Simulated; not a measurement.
# LiCl, response to strain

Take LiCl in the rock salt structure (space group Fm-3m, No. 225; a = 5.0642 Å) as the base. Axes: x, y, z lie along the cube axes.

Strains are applied to the cell and any free atomic positions relax; under biaxial strain the out-of-plane vector relaxes too.

Method: PBEsol, no SOC.

Notes on the quantities. energy relative to the base: free energy F.

```csv
"biaxial strain, plane normal [001], relaxed out of plane (%)",energy relative to the base (meV/atom)
-3,7.3
-2.5,5.0
-2,3.1
-1.5,1.7
-1,0.7
-0.5,?
0,0.0
```

Question: Fit ΔE = Aε² + Bε³ (ε in %) to the rows shown and predict the withheld row.

Answer: Least squares on the printed values gives A = 0.702 and B = -0.037 meV/atom (largest residual 0.0 meV/atom); this predicts 0.2 meV/atom, and the run gives 0.2 meV/atom, in agreement.

No phonon test of stability was made.
